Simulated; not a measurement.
**How far PBE and r2SCAN part for ZnCu2SnS4, pressure 3 GPa**

The parent structure is ZnCu2SnS4 (space group I-4, No. 82; a = 5.468 Å, c = 10.935 Å).

(Cell as relaxed with PBE.)

Levels (PAW, earlier PAW set): PBE (420 eV, no spin-orbit coupling); r2SCAN (500 eV, spin-orbit coupling left out).

Each level relaxes its own structure.

| base | PBE | r2SCAN |
|---|---|---|
| volume per atom | 20.44 Å³ | 19.83 Å³ |
| lattice parameter a | 5.468 Å | 5.414 Å |
| band gap | zero | 0.47 eV |

It is then changed as follows: cell and atoms relaxed at a pressure of 3 GPa.

```tsv
quantity	PBE	r2SCAN
shortest interatomic distance	2.284 Å	___
valence-band top at Γ (three highest levels, from the VBM)	0.00, -0.06, -0.06 eV	___
valley order (the lowest conduction-band minima on the path, energy above the VBM, named in the base's zone)	Γ 0.15 eV; X (0, 0, 1/2) 0.54 eV	___
```

Q: What does r2SCAN give?

A: 
- shortest interatomic distance, r2SCAN: 2.270 Å
- valence-band top at Γ (three highest levels, from the VBM), r2SCAN: 0.00, -0.06, -0.06 eV
- valley order (the lowest conduction-band minima on the path, energy above the VBM, named in the base's zone), r2SCAN: Γ 0.58 eV; X (0, 0, 1/2) 0.92 eV

PBE's shortest interatomic distance lies 0.0145 Å above r2SCAN's (0.6 %); both order the valleys alike; the two agree on the valence-band top at Γ. Neither level is exact; r2SCAN is the comparison here, not a measurement.

Load acts through the strain it causes; cell and atoms are relaxed under it. Stability against distortions was not tested. The final runs are not spin-polarised. Gaps under 0.05 eV, about the width of the smearing, are given as zero. The zero or small gap of ZnCu2SnS4 can change with the level of theory.
